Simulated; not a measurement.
Here is the system:

```
ZnTe
1.0
    0.00000     3.11615     2.90156
    3.11615     0.00000     2.90156
    3.11615     3.11615     0.00000
Zn Te
1 1
Cartesian
  3.11615   3.11615   2.90156
  1.55807   1.55807   1.45078
```

Calculation: r2SCAN with spin-orbit coupling, rigid bands (plane waves, PAW). Condition of this run: uniaxial stress zz = 2 GPa (compression positive) (the target of the relaxation). Geometry: cell and atoms relaxed with r2SCAN, then loaded as said.

### Question
Predict the electron conductivity mass (n e² τ/σ) at 300 K, by direction if it differs.

### Answer
0.117 (x), 0.117 (y), 0.122 (z) mₑ.

### Question
What conductivity effective mass do dilute holes have at 300 K?

### Answer
0.46 (x), 0.46 (y), 0.22 (z) mₑ.

### Question
And the band gap?

### Answer
1.47 eV at this level; semilocal functionals usually fall short of the measured gap.

Rigid bands, one relaxation time for all states, no polarons.
